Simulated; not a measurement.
Consider HgTe in the zinc blende structure (space group F-43m, No. 216; a = 6.510 Å).

The other end (x = 1) is HgSb in the zinc blende structure (space group F-43m, No. 216; a hypothetical phase, not in the database extracts checked): 32.75 Å³/atom, gap zero; this end may not be an ambient phase.

Method: PBEsol, PAW, cutoff 420 eV, scalar-relativistic without spin-orbit coupling.

Before the change:

The volume per atom is 34.48 Å³.

The change: a fraction x = 0.5 of the Te sites is given to Sb, ordered in a cell of 4 atoms (starting symmetry P-4m2) and fully relaxed.

Tabulated Pauling electronegativity and covalent radius: Te 2.10, 1.38 Å; Sb 2.05, 1.39 Å.

Starting cell:

```xyz
4
Lattice="0.0000 -3.2273 -3.2273 0.0000 -3.2273 3.2273 -6.4546 0.0000 0.0000" Properties=species:S:1:pos:R:3 pbc="T T T"
Te    -1.6137    -1.6137    -1.6137
Sb    -4.8410    -1.6137     1.6137
Hg     0.0000     0.0000     0.0000
Hg    -3.2273    -3.2273     0.0000
```

Problem. Predict the new mean first-shell distances and volume per atom.

Solution. The mean first-shell distances comes out as Te–Hg 2.818 Å (end compound 2.819 Å), Sb–Hg 2.775 Å (end compound 2.771 Å); the volume per atom decreases by 1.08 Å³, from 34.48 Å³ to 33.40 Å³. The mixed cell doesn't stay near cubic: its tetragonal axes go from a = 4.564 Å, c = 6.455 Å at the start to a = 4.394 Å, c = 6.921 Å.

Each cell is one ordered arrangement of few atoms, which overstates ordering effects compared with a random alloy. Spin-orbit coupling, missing from the scalar runs, can matter with Hg and Te. Stability against distortions was not tested. All final runs are without spin polarisation. An odd electron count without spin: Hg2SbTe and HgSb. HgTe is a zero-gap semimetal in experiment too.
